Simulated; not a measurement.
Defect: Ta vacancy in TaRh3 (Pm-3m), neutral cell. Calculation: PBE, PAW (plane waves to 420 eV).

Cell of 32 host sites held at the relaxed PBE lattice; a 2×2×2 k-point mesh shifted by half a step; Fermi-Dirac width 0.10 eV, spin-restricted; finite-size errors left in. Static, classical nuclei. Spin-orbit coupling is left out. Forms of the defect that were not tried may lie lower.

Barriers: single points on a 4×4×4 k-point mesh shifted by half a step at the bands' geometries (they differ from the bands' own by up to 0.33 eV, and are uncertain by about as much).

Relaxed starting cell (atoms counted from 1):

```yaml
crystal:
  lattice:
    - [7.78486, 0.00000, 0.00000]
    - [0.00000, 7.78486, 0.00000]
    - [0.00000, 0.00000, 7.78486]
  atoms:
    - { symbol: Ta, position: [0.99965, 0.99907, 0.50156] }
    - { symbol: Ta, position: [0.99959, 0.49902, 0.00171] }
    - { symbol: Ta, position: [0.99956, 0.49905, 0.50176] }
    - { symbol: Ta, position: [0.49964, 0.99908, 0.00166] }
    - { symbol: Ta, position: [0.49970, 0.99902, 0.50172] }
    - { symbol: Ta, position: [0.49955, 0.49893, 0.00177] }
    - { symbol: Ta, position: [0.49966, 0.49903, 0.50160] }
    - { symbol: Rh, position: [0.99956, 0.24880, 0.25139] }
    - { symbol: Rh, position: [0.99954, 0.24891, 0.75183] }
    - { symbol: Rh, position: [0.99968, 0.74921, 0.25132] }
    - { symbol: Rh, position: [0.99974, 0.74909, 0.75192] }
    - { symbol: Rh, position: [0.49960, 0.24939, 0.25213] }
    - { symbol: Rh, position: [0.49956, 0.24940, 0.75130] }
    - { symbol: Rh, position: [0.49966, 0.74880, 0.25212] }
    - { symbol: Rh, position: [0.49976, 0.74865, 0.75140] }
    - { symbol: Rh, position: [0.24941, 0.99903, 0.25153] }
    - { symbol: Rh, position: [0.24943, 0.99891, 0.75174] }
    - { symbol: Rh, position: [0.24998, 0.49903, 0.25206] }
    - { symbol: Rh, position: [0.25003, 0.49891, 0.75135] }
    - { symbol: Rh, position: [0.74987, 0.99912, 0.25146] }
    - { symbol: Rh, position: [0.74987, 0.99913, 0.75185] }
    - { symbol: Rh, position: [0.74919, 0.49906, 0.25209] }
    - { symbol: Rh, position: [0.74917, 0.49905, 0.75131] }
    - { symbol: Rh, position: [0.24934, 0.24875, 0.00181] }
    - { symbol: Rh, position: [0.24983, 0.24943, 0.50170] }
    - { symbol: Rh, position: [0.24952, 0.74909, 0.00172] }
    - { symbol: Rh, position: [0.25007, 0.74858, 0.50166] }
    - { symbol: Rh, position: [0.74964, 0.24907, 0.00175] }
    - { symbol: Rh, position: [0.74926, 0.24945, 0.50162] }
    - { symbol: Rh, position: [0.74969, 0.74914, 0.00174] }
    - { symbol: Rh, position: [0.74941, 0.74874, 0.50166] }
```

End state 1 differs by these moves (Å; atoms that move under 0.08 Å are left out):

| atom | element | Δx | Δy | Δz |
|---|---|---|---|---|
| 10 | Rh | 0.00 | 1.88 | -1.88 |

Q: Predict the forward and backward barriers to end state 1 from PBE, PAW.

A: forward 2.32 eV, backward 1.12 eV; at the saddle point atom 10 has neighbours 4 Rh at 2.52, 2 Rh at 2.99; 2 Ta at 3.06 Å. The saddle point's order was not checked, and it lies on a symmetry element of the cell, where a band can be held.
